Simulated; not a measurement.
Consider IrO$_{2}$ in the rutile structure (space group P4_2/mnm, No. 136; a = 4.5293 Å, c = 3.1799 Å).

(Cell as relaxed with PBE.)

Levels (PAW, earlier PAW set): PBE (420 eV, spin-orbit coupling left out); r2SCAN (500 eV, scalar-relativistic without spin-orbit coupling).

Each level relaxes its own structure.

```csv
quantity,PBE,r2SCAN
volume per atom,10.87 Å³,…
lattice parameter a,452.9 pm,…
lattice parameter c,318.0 pm,…
band gap,zero,…
```

Problem. Predict the r2SCAN column.

Solution. 
- volume per atom, r2SCAN: 10.61 Å³
- lattice parameter a, r2SCAN: 448.8 pm
- lattice parameter c, r2SCAN: 316.2 pm
- band gap, r2SCAN: zero

PBE's volume per atom lies 0.26 Å³ above r2SCAN's (2.5 %); PBE's lattice parameter a lies 4.17 pm above r2SCAN's (0.9 %); PBE's lattice parameter c lies 1.8 pm above r2SCAN's (0.6 %); the two agree on the band gap. Neither level is exact; r2SCAN is the comparison here, not a measurement.

No phonon test of stability was made. No Hubbard U is applied, and correlation can decide whether such a compound is a metal. The final runs are not spin-polarised.
